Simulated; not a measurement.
# Parameter sweep on Rb2Hg3Se4 (Ibam, 18 atoms in the cell)

```yaml
crystal:
  lattice:
    - [-3.25600, 5.89797, 7.33251]
    - [3.25600, -5.89797, 7.33251]
    - [3.25600, 5.89797, -7.33251]
  atoms:
    - { symbol: Hg, position: [0.75000, 0.25000, 0.50000] }
    - { symbol: Hg, position: [0.25000, 0.75000, 0.50000] }
    - { symbol: Hg, position: [0.41487, 0.25000, 0.16487] }
    - { symbol: Hg, position: [0.08513, 0.25000, 0.83513] }
    - { symbol: Hg, position: [0.58513, 0.75000, 0.83513] }
    - { symbol: Hg, position: [0.91487, 0.75000, 0.16487] }
    - { symbol: Se, position: [0.73406, 0.58853, 0.59251] }
    - { symbol: Se, position: [0.99602, 0.14155, 0.40749] }
    - { symbol: Se, position: [0.76594, 0.35845, 0.85447] }
    - { symbol: Se, position: [0.50398, 0.91147, 0.14553] }
    - { symbol: Se, position: [0.26594, 0.41147, 0.40749] }
    - { symbol: Se, position: [0.00398, 0.85845, 0.59251] }
    - { symbol: Se, position: [0.23406, 0.64155, 0.14553] }
    - { symbol: Se, position: [0.49602, 0.08853, 0.85447] }
    - { symbol: Rb, position: [0.62022, 0.73050, 0.35072] }
    - { symbol: Rb, position: [0.37978, 0.26950, 0.64928] }
    - { symbol: Rb, position: [0.87978, 0.23050, 0.11028] }
    - { symbol: Rb, position: [0.12022, 0.76950, 0.88972] }
```

Base run A: PBEsol, default PAW files made with PBE, self-consistent single point.

Its settings: kpoints.mp_grid.grid = 3 3 3; hamiltonian.xc = pbesol; hamiltonian.pseudopotentials = {kind: paw} (the program's default PAW files); scf.occupations.method = cold; scf.occupations.width = 0.05 eV.

The starting cell comes from a database of published, mostly measured structures (it also holds non-ambient and calculated ones), without a prior relaxation at this level. Its lattice was rescaled by a random factor within 2.5 % of one. Spin-orbit coupling is off. The program's pressure includes its estimate of the finite-basis (Pulay) stress.

ΔF is the free energy per atom less that of run A. 

The gap on the mesh is taken over the sampled k-points only, so it is an upper bound to the true gap at this level. The default meshes contain Γ and the shifted ones miss it: their larger gaps come from the sampling, not from a change in the bands. The shift in run G also lowers the symmetry of the mesh.

```csv
run,"kpoints.mp_grid.grid, kpoints.mp_grid.shift",ΔF (meV/atom),pressure (GPa),largest force (eV/Å),gap on the mesh (eV),k-points
A,"3 3 3, default",0.00,-1.07,0.162,1.038,8
B,"1 1 1, default",2.2,-1.44,0.454,1.087,1
C,"1 1 1, 0.5 0.5 0.5",-26.7,-1.23,0.471,2.128,1
D,"2 2 2, default",1.68,-1.05,0.158,1.070,5
E,"2 2 2, 0.5 0.5 0.5",-0.62,-1.07,0.153,1.773,4
F,"3 3 3, 0.5 0.5 0.5",-0.16,-1.07,0.161,1.476,8
G,"3 3 3, 0 0 0.5",-0.22,-1.07,0.161,1.517,10
```

Run E against A: The free energy is nearly the same (within 1 meV/atom), the pressure stays at -1.07 GPa, the largest force goes from 0.162 to 0.153 eV/Å and the gap on the mesh goes from 1.038 to 1.773 eV.

Run F against A: The free energy stays essentially unchanged (within 1 meV/atom), the pressure stays at -1.07 GPa, the largest force moves little (0.162 to 0.161 eV/Å) and the gap on the mesh goes from 1.038 to 1.476 eV.

Keys are those of the program.
